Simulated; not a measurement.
Data:

```xyz
8
Lattice="4.3687 0.0000 0.0000 0.0000 3.1747 0.0000 0.0000 0.0000 12.8814" Properties=species:S:1:pos:R:3 pbc="T T T"
Sn     1.0922     1.5874    11.7069
Co     1.0922     0.0000     1.0151
Sn     1.0922     1.5874     3.4239
Sn     1.0922     0.0000     7.5457
Co     3.2765     0.0000    11.8663
Sn     3.2765     1.5874     1.1745
Sn     3.2765     0.0000     5.3357
Sn     3.2765     1.5874     9.4575
```

Spin-polarised, with starting moments of sign Sn0 Co+ Sn0 Sn0 Co+ Sn0 Sn0 Sn0.

All numbers come from PBE, scalar-relativistic without spin-orbit coupling. Γ-centred 11×15×4 mesh, Fermi–Dirac width 0.05 eV.

Predict the band gap and largest site moment.

The band gap comes out as zero. The largest site moment is 0.58 μB.

Other magnetic orders, which the real material may have, were not ruled out. Each cell is one ordered arrangement of few atoms, which overstates ordering effects compared with a random alloy. Stability against distortions was not tested. The cell was made from Co by this change: x(Sn) = 0.75, 8 atoms, Pmma. Under x(Sn) = 0.75, 8 atoms, Pmma the cell changed shape so far that it is another structure.
